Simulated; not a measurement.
Electronic density of states of amorphous In9Ga9Zn9O37Cu2, density 5.94 g/cm³, on a 2×2×2 Γ-centred mesh with a Gaussian width of 0.1 eV; energies count from the Fermi level. Cell and mesh are small, so fine structure isn't converged. All values below come from PBE, scalar-relativistic without spin-orbit coupling (plane waves to 420 eV, PAW). Sampling: a 2×2×2 Γ-centred mesh; Fermi-Dirac width 0.02 eV; no spin polarisation. The levels at the Fermi energy are partly filled. A closed spacing in one fast-quenched cell at PBE doesn't show the material to be a metal.

It comes from a melt-quench run on a machine-learned potential (CHGNet), relaxed afterwards by DFT. O atoms were pushed apart under 1.9 Å during the dynamics, to hinder bonds among them. The hot cell started wider than the set density and was brought back towards it in steps. It is the lowest in DFT energy of 2 quenches. It is a model cell: composition and starting density were chosen by hand, and all elements were melted together. No dispersion term was used. Its density started from a set value of 5.94 and ended at 5.94 g/cm³. Cooling (nominally 320 K/ps over its main leg) ran many orders faster than in experiment, which tends to leave more defects and strain. A cell of this size samples the disorder only roughly. The volume was held where the preparation left it and the shape relaxed, at a PBE pressure of 1.7 GPa. Stress components on the final sampling reach 1.7 GPa. On a 2×2×2 Γ-centred mesh force components of up to 0.71 eV/Å stay, since the relaxation ran on the zone centre alone.

(E - EF (eV), states/(eV atom)): (-12.00, 0.00); (-11.90, 0.00); (-11.80, 0.00); (-11.70, 0.00); (-11.60, 0.00); (-11.50, 0.00); (-11.40, 0.00); (-11.30, 0.00); (-11.20, 0.00); (-11.10, 0.00); (-11.00, 0.00); (-10.90, 0.00); (-10.80, 0.00); (-10.70, 0.00); (-10.60, 0.00); (-10.50, 0.00); (-10.40, 0.00); (-10.30, 0.00); (-10.20, 0.00); (-10.10, 0.00); (-10.00, 0.00); (-9.90, 0.00); (-9.80, 0.00); (-9.70, 0.00); (-9.60, 0.00); (-9.50, 0.00); (-9.40, 0.00); (-9.30, 0.00); (-9.20, 0.00); (-9.10, 0.00); (-9.00, 0.00); (-8.90, 0.00); (-8.80, 0.00); (-8.70, 0.04); (-8.60, 0.19); (-8.50, 0.24); (-8.40, 0.22); (-8.30, 0.28); (-8.20, 0.29); (-8.10, 0.33); (-8.00, 0.35); (-7.90, 0.30); (-7.80, 0.25); (-7.70, 0.31); (-7.60, 0.46); (-7.50, 0.62); (-7.40, 0.76); (-7.30, 0.88); (-7.20, 0.94); (-7.10, 0.99); (-7.00, 1.11); (-6.90, 1.25); (-6.80, 1.38); (-6.70, 1.39); (-6.60, 1.46); (-6.50, 1.41); (-6.40, 1.11); (-6.30, 0.84); (-6.20, 0.72); (-6.10, 0.68); (-6.00, 0.66); (-5.90, 0.62); (-5.80, 0.66); (-5.70, 0.59); (-5.60, 0.58); (-5.50, 0.67); (-5.40, 0.66); (-5.30, 0.66); (-5.20, 0.64); (-5.10, 0.61); (-5.00, 0.63); (-4.90, 0.59); (-4.80, 0.54); (-4.70, 0.57); (-4.60, 0.64); (-4.50, 0.67); (-4.40, 0.71); (-4.30, 0.70); (-4.20, 0.69); (-4.10, 0.74); (-4.00, 0.74); (-3.90, 0.77); (-3.80, 0.79); (-3.70, 0.81); (-3.60, 0.80); (-3.50, 0.77); (-3.40, 0.77); (-3.30, 0.83); (-3.20, 0.88); (-3.10, 0.90); (-3.00, 0.95); (-2.90, 0.91); (-2.80, 0.87); (-2.70, 0.88); (-2.60, 0.86); (-2.50, 0.81); (-2.40, 0.79); (-2.30, 0.67); (-2.20, 0.46); (-2.10, 0.27); (-2.00, 0.18); (-1.90, 0.17); (-1.80, 0.09); (-1.70, 0.14); (-1.60, 0.14); (-1.50, 0.20); (-1.40, 0.29); (-1.30, 0.12); (-1.20, 0.06); (-1.10, 0.24); (-1.00, 0.39); (-0.90, 0.20); (-0.80, 0.09); (-0.70, 0.17); (-0.60, 0.23); (-0.50, 0.14); (-0.40, 0.02); (-0.30, 0.01); (-0.20, 0.06); (-0.10, 0.12); (0.00, 0.13); (0.10, 0.08); (0.20, 0.03); (0.30, 0.02); (0.40, 0.03); (0.50, 0.06); (0.60, 0.07); (0.70, 0.05); (0.80, 0.06); (0.90, 0.08); (1.00, 0.08); (1.10, 0.07); (1.20, 0.07); (1.30, 0.08); (1.40, 0.05); (1.50, 0.04); (1.60, 0.07); (1.70, 0.08); (1.80, 0.08); (1.90, 0.15); (2.00, 0.16); (2.10, 0.16); (2.20, 0.22); (2.30, 0.22); (2.40, 0.18); (2.50, 0.20); (2.60, 0.20); (2.70, 0.24); (2.80, 0.24); (2.90, 0.19); (3.00, 0.20); (3.10, 0.23); (3.20, 0.23); (3.30, 0.29); (3.40, 0.33); (3.50, 0.29); (3.60, 0.25); (3.70, 0.31); (3.80, 0.35); (3.90, 0.32); (4.00, 0.34); (4.10, 0.36); (4.20, 0.31); (4.30, 0.29); (4.40, 0.28); (4.50, 0.27); (4.60, 0.27); (4.70, 0.28); (4.80, 0.32); (4.90, 0.35); (5.00, 0.31); (5.10, 0.30); (5.20, 0.27); (5.30, 0.29); (5.40, 0.37); (5.50, 0.32); (5.60, 0.31); (5.70, 0.37); (5.80, 0.35); (5.90, 0.36); (6.00, 0.35); (6.10, 0.31); (6.20, 0.31); (6.30, 0.34); (6.40, 0.33)
